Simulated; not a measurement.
Consider NbCr₂ in the cubic Laves (MgCu2 type) structure (space group Fd-3m, No. 227; a = 6.8704 Å; non-magnetic). Axes: x, y, z lie along the cube axes.

Computed with PBEsol, PAW, 420 eV (no spin-orbit coupling).

It is then changed as follows: the cell is scaled by 0.9849 in all directions; the atoms relax in the strained cell.

### Question
Predict the stress tensor and what it implies for the stiffness.

### Answer
Stress of the strained cell less that of the base (GPa, compression positive):
```
   12.3     0.0     0.0
    0.0    12.3     0.0
    0.0     0.0    12.3
```

Then B = −ΔP/(ΔV/V₀) with ΔV/V₀ = -0.0446 gives secant stiffness values (nonlinear terms included at this strain): B ≈ 276 GPa.

As a check, the harmonic strain energy −½ V₀ Δσ:ε is 24 meV/atom; the computed energy rise is 22 meV/atom.

Stability against distortions was not tested. Starting moments died away, wholly or in part, for the base; another magnetic solution may exist. All final runs are without spin polarisation.
